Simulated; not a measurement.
# Effect of biaxial strain +1.25 %, plane normal [111], relaxed out of plane on AgCl

Start from AgCl in the rock salt structure (space group Fm-3m, No. 225; a = 5.447 Å). Axes: x, y, z lie along the cube axes.

One thing is altered: tensile biaxial strain of 1.25 % in the plane normal to [111], as in epitaxy on a mismatched substrate; the out-of-plane cell vector and the atoms relax.

Method: PBEsol, spin-orbit coupling left out. Γ-centred 10×10×10 mesh, Fermi–Dirac width 0.05 eV.

| quantity | base | changed | shift |
|---|---|---|---|
| volume per atom | 20.21 Å³ | 20.27 Å³ | +0.06 Å³ |
| space group | Fm-3m (No. 225) | R-3m (No. 166) | – |
| shortest interatomic distance | 272.4 pm | 272.7 pm | +0.36 pm |
| energy relative to the base (free energy F) | 0 meV/atom | +0.5 meV/atom | +0.5 meV/atom |
| pressure (mean of the normal stresses, compression positive) | 0.00 GPa | -0.21 GPa | -0.21 GPa |
| band gap | 0.72 eV | 0.70 eV | -0.029 eV |
| gap character | – | indirect, T → Γ | – |
| smallest direct gap | 3.03 eV | 2.98 eV | -0.05 eV |
| electron mass | 0.25 mₑ (at Γ) | 0.25 mₑ (at Γ) | – |
| valley order (the lowest conduction-band minima on the path, energy above the VBM, named in the base's zone) | Γ 0.72 eV; X along ⟨100⟩ 2.13 eV | Γ 0.70 eV; X along [001] 2.12 eV | – |
| out-of-plane strain | – | -2.14 % | – |
| ratio −ε⊥/ε∥ | – | 1.71 | – |
| mean in-plane stress (compression positive) | – | -0.3 GPa | – |

Final structure (turned so that z lies along the plane normal):

```xyz
2
Lattice="3.9001 0.0000 0.0000 1.9501 3.3776 0.0000 1.9501 -1.1259 3.0777" Properties=species:S:1:pos:R:3 pbc="T T T"
Ag     0.0000     0.0000     0.0000
Cl     1.9501     1.1259     1.5389
```

Effective masses come from finite differences of ±0.01 Å⁻¹. No phonon test of stability was made. k-point labels follow each cell's own Brillouin zone.
